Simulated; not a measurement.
## GaSb: biaxial strain +1.25 %, plane normal [111], relaxed out of plane

Start from GaSb in the zinc blende structure (space group F-43m, No. 216; a = 6.213 Å). Axes: x, y, z lie along the cube axes.

Modification: biaxial strain +1.25 %, plane normal [111], relaxed out of plane (Cartesian); in-plane vectors clamped, the third vector and the atoms free.

All numbers come from PBE (PAW, without spin-orbit coupling). Settings: 13×13×13 k-points, 0.05 eV Fermi–Dirac smearing.

| quantity | base | changed | shift |
|---|---|---|---|
| volume per atom | 29.99 Å³ | 30.57 Å³ | +0.588 Å³ |
| space group | F-43m (No. 216) | R3m (No. 160) | – |
| shortest interatomic distance | 2.690 Å | 2.693 Å | +0.003 Å |
| energy relative to the base (free energy F) | 0 meV/atom | +2.9 meV/atom | +2.9 meV/atom |
| pressure (mean of the normal stresses, compression positive) | 0.0 GPa | -0.8 GPa | -0.8 GPa |
| band gap | zero | zero | – |
| valley order (the lowest conduction-band minima on the path, energy above the VBM, named in the base's zone) | – | Γ 0.04 eV; L along [111] 0.09 eV; L along [1-1-1] 0.28 eV; a point along [001], about 0.9 Å⁻¹ from Γ 0.90 eV | – |
| out-of-plane strain (rough) | – | -0.54 % | – |

Without a gap, meshes like the base's 13×13×13 leave anisotropic stresses uncertain by several tenths of a GPa, and small strain energies with them. Spin-orbit coupling, missing from the scalar runs, can matter with Sb. No phonon test of stability was made. All final runs are without spin polarisation. Gaps under 0.05 eV, about the width of the smearing, are given as zero. The zero or small gap of GaSb can change with the level of theory.
